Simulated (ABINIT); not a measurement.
ABINIT run on Zr (P-1, 2 atoms in the cell): self-consistent single point.

Method of the run: revPBE, norm-conserving pseudopotentials (PseudoDojo nc-sr-05 PBE standard, files made for PBE) (plane waves; ABINIT).

```yaml
crystal:
  lattice:
    - [3.23923, 0.00000, 0.00000]
    - [-1.61962, 2.80525, 0.00000]
    - [0.00000, 0.00000, 5.17222]
  atoms:
    - { symbol: Zr, position: [0.33983, 0.67206, 0.25286] }
    - { symbol: Zr, position: [0.66017, 0.32794, 0.74714] }
```

Reference input (self-consistent single point, DFT, revPBE, plane waves, norm-conserving pseudopotentials (PseudoDojo nc-sr-05 PBE standard, files made for PBE)): pseudos = [Zr.upf]; ecut = 33 Ha; ixc = 14; occopt = 3; tsmear = 0.00367493 Ha; ngkpt = 6 6 4; nshiftk = 1; shiftk = 0 0 0; potentials = PseudoDojo nc-sr-05 PBE standard; nband = 17; kptopt = 1; nstep = 80. This run's input differs from it in these lines:

```diff
@@ -22,3 +22,3 @@
 kptopt 1
-ngkpt 6 6 4
+ngkpt 9 9 5
 nshiftk 1
```

Output, abridged:

```
--- !BeginCycle
solver: {iscf: 7, nstep: 80, nline: 4, wfoptalg: 0, }
tolerances: {tolvrs: 1.00E-11, }
...

     iter   Etot(hartree)      deltaE(h)  residm     vres2
 ETOT  1  -101.21749487971    -1.012E+02 1.010E-01 2.287E+01
 ETOT  2  -101.26883357776    -5.134E-02 1.060E-02 1.609E+00
 ETOT  3  -101.26908892225    -2.553E-04 3.209E-03 1.357E-02
 ETOT  4  -101.26909201762    -3.095E-06 4.015E-03 1.854E-03
 ETOT  5  -101.26909231808    -3.005E-07 2.270E-03 6.517E-05
 ETOT  6  -101.26909233332    -1.524E-08 1.587E-03 1.381E-06
 ETOT  7  -101.26909233418    -8.569E-10 8.472E-04 4.822E-08
 ETOT  8  -101.26909233423    -5.362E-11 1.175E-03 5.110E-10
 ETOT  9  -101.26909233425    -1.636E-11 4.433E-04 1.658E-10
 ETOT 10  -101.26909233426    -4.277E-12 6.117E-04 8.091E-13
 At SCF step   10       vres2   =  8.09E-13 < tolvrs=  1.00E-11 =>converged.

 Cartesian components of stress tensor (hartree/bohr^3)
  sigma(1 1)= -2.97447817E-05  sigma(3 2)= -3.39579879E-07
  sigma(2 2)= -4.44304470E-05  sigma(3 1)= -2.39529136E-07
  sigma(3 3)= -5.34640481E-05  sigma(2 1)=  5.76070918E-06

 ----iterations are completed or convergence reached----

 reduced coordinates (array xred) for    2 atoms
       0.339835001479      0.672061002958      0.252861001102
       0.660165002884      0.327939001420      0.747139003270
 cartesian forces (eV/Angstrom) at end:
    1     -0.02202400992984    -0.02789724631604    -0.12324347701601
    2      0.02202400992984     0.02789724631604     0.12324347701601
 frms,max,avg= 7.4054637E-02 1.2324348E-01   0.000E+00  0.000E+00  0.000E+00 e/A
   [... lines left out ...]
 Fermi (or HOMO) energy (eV) =  10.76853   Average Vxc (eV)= -11.21097
   [... lines left out ...]
total_energy        : -1.01269092334255E+02
total_energy_eV     : -2.75567214466121E+03
band_energy         : -9.98939206747484E+00
...

-Cartesian components of stress tensor (GPa)         [Pressure=  1.2518E+00 GPa]
- sigma(1 1)= -8.75121545E-01  sigma(3 2)= -9.99078330E-03
- sigma(2 2)= -1.30718866E+00  sigma(3 1)= -7.04718931E-03
- sigma(3 3)= -1.57296634E+00  sigma(2 1)=  1.69485887E-01

 Calculation completed.
```

The run converged in 10 iterations. Against the reference run the free energy goes down by 2.5 meV/atom, the pressure goes from 1.12 to 1.25 GPa and the largest force goes from 0.135 to 0.128 eV/Å.

The starting cell comes from a database of computed structures (which also holds hypothetical and non-ambient phases and stackings), without a prior relaxation at this level. Its atoms were displaced at random from the sites of space group no. 194. The potentials were made for another functional than the one used.

Cost on one core of a shared machine: roughly 5 min.
